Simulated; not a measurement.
A model structure of VO was started as ferromagnetic rock salt in a rhombohedral cell. Under both LDA and PBEsol it lost its moments and relaxed to a non-magnetic, rhombohedral structure (R-3m), strongly stretched along the threefold axis and no longer cubic. Other magnetic orders are not compared here. On hexagonal axes, LDA (PAW) gives:

| Quantity | Value |
|---|---|
| lattice constant a | 2.602 Å |
| lattice parameter c | 8.479 Å |

**Question.** What does PBEsol (plane waves, PAW) give for the same quantities?

**Answer.** 
- lattice constant a: 2.626 Å (grows by 0.9 %)
- lattice parameter c: 8.574 Å (goes up by 1.1 %)

Changes are worked out from the printed values.

Unless a cell is named, each level is at its own relaxed cell (LDA 8.28, PBEsol 8.54 Å³/atom).

The program's density-functional and Hartree–Fock values are scalar-relativistic unless marked +SOC, with PAW data made under PBE.

A model structure was made by putting elements into a prototype or built by hand; it is no filed structure, need not be a known phase, and can be a saddle point held by its symmetry.
